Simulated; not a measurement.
A zone-centre phonon calculation of LuAl2Pd5 (I4/mmm, 8 atoms in the cell) with the program.

Computed with LDA (PW92), PAW files made with PBE (plane waves).

```xyz
8
Lattice="-2.0876 2.0876 7.5817 2.0876 -2.0876 7.5817 2.0876 2.0876 -7.5817" Properties=species:S:1:pos:R:3 pbc="T T T"
Lu     0.0000     0.0000     0.0000
Al     0.0000     0.0000     3.8386
Al     0.0000     0.0000    11.3248
Pd     0.0000     2.0876     2.1621
Pd     2.0876     0.0000     5.4195
Pd     2.0876     0.0000     2.1621
Pd     0.0000     2.0876     5.4195
Pd     0.0000     0.0000     7.5817
```

Reference input (self-consistent single point, DFT, PBEsol, plane waves, PAW files made with PBE): kpoints.mp_grid.grid = 5 5 5; hamiltonian.xc = pbesol; hamiltonian.pseudopotentials = {kind: paw} (an earlier, softer set of the program's PAW files); scf.occupations.method = gaussian; scf.occupations.width = 0.272 eV. This run's input differs from it in these lines:

Input:
```diff
@@ -18,3 +18,3 @@
 hamiltonian:
-  xc: pbesol
+  xc: lda
   pseudopotentials: { paw: { folder: ./paw }, kind: paw }
@@ -22,6 +22,4 @@
   occupations: { method: gaussian, width: 0.272 }
-output:
-  forces: true
-  eigenvalues: true
-  stress: true
+phonons:
+  method: dfpt
```

Output, abridged:

```
SCF iter   1: F=—  HF=-49789.768015 eV  |F-HF|=—  |Δ(HF+E_count)|=         —  Δρ=3.73e-1  dr2=3.81e2  ethr=3.10e-3  ⟨swp⟩=7.1  Hψ=7854  notcnv=0
all-band conjugate gradients solve this SCF's bands
preconditioner: auto → Kerker (q_TF=auto, 2.688 Å⁻¹)
SCF iter   2: F=—  HF=-49756.965339 eV  |F-HF|=—  |Δ(HF+E_count)|=    3.28e1  Δρ=1.26e-1  dr2=5.03e1  ethr=3.10e-3  ⟨swp⟩=4.4  Hψ=5839  notcnv=0  defer=61
   [... lines left out ...]
SCF iter  14: F=—  HF=-49749.586286 eV  |F-HF|=—  |Δ(HF+E_count)|=   3.84e-9  Δρ=8.02e-7  dr2=1.43e-9  ethr=1.74e-11  ⟨swp⟩=2.6  Hψ=3432  notcnv=0  defer=113
SCF iter  15: F=—  HF=-49749.586286 eV  |F-HF|=—  |Δ(HF+E_count)|=  2.26e-10  Δρ=3.11e-7  dr2=1.95e-10  ethr=1.18e-12  ⟨swp⟩=2.1  Hψ=3431  notcnv=0  defer=113
SCF iter  16: F=—  HF=-49749.586286 eV  |F-HF|=—  |Δ(HF+E_count)|=  5.09e-11  Δρ=1.81e-7  dr2=4.32e-11  ethr=1.00e-12  ⟨swp⟩=2.0  Hψ=2720  notcnv=0  defer=113
SCF iter  17: F=-49749.586286 eV  HF=-49749.586286 eV  |F-HF|=1.46e-11  |Δ(HF+E_count)|=  2.91e-11  Δρ=6.75e-8  dr2=4.57e-12  ethr=1.00e-12  ⟨swp⟩=18.7  Hψ=17333  notcnv=0
SCF 1 converged in 17 iterations: F = -49749.586286 eV  dr2 = 4.57e-12
DFPT response loops at Γ: preconditioner auto → Kerker (q_TF=auto, 2.688 Å⁻¹) (partly filled bands, converged f_vac=0.000) …
Free energy (F): -49749.586286 eV
Internal energy: -49749.502921 eV  (E = F + TS)
E sigma→0 (E₀):  -49749.544604 eV
Entropy (-TS):   -0.083365 eV (-10.421 meV/atom)
Fermi energy:    15.759620 eV
--- Phonons (Γ-DFPT): 9 representative perturbations + reference, on 27 of 125 k-points (Σ response iterations 35) ---
  k mesh reduced under 4 symmetry operations, with k and −k counted as one. Each operation leaves every solved displacement unchanged or reverses it
  ASR residual: 9.031e-5 → 0.000e0 eV/Å²; symmetrization residual: 3.597e-6 eV/Å²
  ASR residual per site (eV/Å²): 9.03e-5 6.19e-6 6.19e-6 4.91e-5 4.91e-5 4.91e-5 4.91e-5 2.76e-5
  Γ frequencies (cm⁻¹): 0.00 0.00 0.00 76.61 76.61 80.30 80.30 89.17 95.28 98.72 98.72 100.85 112.48 118.11 129.74 129.74 133.09 133.09 205.47 209.70 209.70 267.23 284.66 284.66
  non-analytic LO–TO correction: not included (Born effective charges unavailable; polar crystals: no LO–TO splitting at Γ)
```

The run converged in 17 iterations. 

Summary of the result:
- Free energy E − TS (on the zero of these files): -49749.5863 eV
- Fermi level (on the code's own zero): 15.76 eV
- Zone-centre frequencies (cm⁻¹; negative means imaginary): 0, 0, 0, 77, 77, 80, 80, 89, 95, 99, 99, 101, 112, 118, 130, 130, 133, 133, 205, 210, 210, 267, 285, 285

The starting cell comes from a database of computed structures (which also holds hypothetical and non-ambient phases and stackings), without a prior relaxation at this level. Its lattice was rescaled by a random factor within 2.5 % of one. Spin polarisation is off.

Cost on one core of a shared machine: roughly 10 min.
